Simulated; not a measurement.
Here is the system:

```xyz
4
Lattice="2.5444 0.0000 0.0000 -1.2722 2.2035 0.0000 0.0000 0.0000 4.2355" Properties=species:S:1:pos:R:3 pbc="T T T"
C      0.0000     1.4690     0.0003
C      1.2722     0.7345     2.1181
C      0.0000     1.4690     1.5880
C      1.2722     0.7345     3.7057
```

Computed with r2SCAN, rigid bands (plane waves, PAW, scalar-relativistic). Condition of this run: hydrostatic pressure of -22 GPa (compression positive) (the target of the relaxation). How the cell was made: cell and atoms relaxed with PBEsol, then loaded as said.

**Question.** Predict the electron conductivity mass (n e² τ/σ) at 300 K, by direction if it differs.

**Answer.** 0.48 (x), 0.48 (y), 0.27 (z) mₑ.

**Question.** Predict the hole conductivity mass (n e² τ/σ) at 300 K, by direction if it differs.

**Answer.** 0.45 (x), 0.45 (y), 0.67 (z) mₑ.

**Question.** And the band gap?

**Answer.** 3.77 eV at this level; semilocal functionals usually fall short of the measured gap.

Rigid bands, one relaxation time for all states, no polarons. Spin-orbit coupling is left out. Geometry: cell and atoms relaxed with PBEsol.
